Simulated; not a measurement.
**A computed series for PbSe: response to strain**

Take PbSe in the rock salt structure (space group Fm-3m, No. 225; a = 6.218 Å) as the base. Axes: x, y, z lie along the cube axes.

Strains are applied to the cell and any free atomic positions relax.

All numbers come from an electronic-structure code, PBE, PAW, cutoff 420 eV, no spin-orbit coupling.

Candidates:
(a) uniaxial strain ε_zz = −1.50 %
(b) uniaxial strain ε_zz = −1.00 %
(c) uniaxial strain ε_zz = −2.00 %
(d) uniaxial strain ε_zz = +2.00 %

Notes on the quantities. energy relative to the base: free energy F.

Problem. Order them by energy relative to the base, highest first.

Solution. (c) uniaxial strain ε_zz = −2.00 % (+4.7 meV/atom), (d) uniaxial strain ε_zz = +2.00 % (+4.0 meV/atom), (a) uniaxial strain ε_zz = −1.50 % (+2.6 meV/atom), (b) uniaxial strain ε_zz = −1.00 % (+1.1 meV/atom)

Whether these cells are dynamically stable was not tested.
